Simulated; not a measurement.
Consider LiF in the rock salt structure (space group Fm-3m, No. 225; a = 4.068 Å). Axes: x, y, z lie along the cube axes.

All numbers come from PBE/PAW, spin-orbit coupling left out.

Strains are applied to the cell and any free atomic positions relax; under biaxial strain the out-of-plane vector relaxes too.

One change was made to it. Results:

| quantity | base | after |
|---|---|---|
| pressure (mean of the normal stresses, compression positive) | 0.00 GPa | 0.40 GPa |
| gap character | direct at Γ | direct at Γ |
| electron mass | 0.86 mₑ (at Γ) | 0.87 mₑ (at Γ) |
| band gap | 8.83 eV | 8.86 eV |

Question: Name the change that was made.
A) biaxial strain +1.50 %, plane normal [001], relaxed out of plane
B) biaxial strain −2.00 %, plane normal [001], relaxed out of plane
C) biaxial strain −0.50 %, plane normal [001], relaxed out of plane
D) biaxial strain +3.00 %, plane normal [001], relaxed out of plane

Answer: C, biaxial strain −0.50 %, plane normal [001], relaxed out of plane. For comparison, the band gap in the other runs: biaxial strain +3.00 %, plane normal [001], relaxed out of plane gives 8.48 eV; biaxial strain −2.00 %, plane normal [001], relaxed out of plane gives 8.97 eV; biaxial strain +1.50 %, plane normal [001], relaxed out of plane gives 8.66 eV.

Masses are band curvatures over ±0.01 Å⁻¹ around the edge. No phonon test of stability was made. Labels are those of the standard path for the cell's own space group.
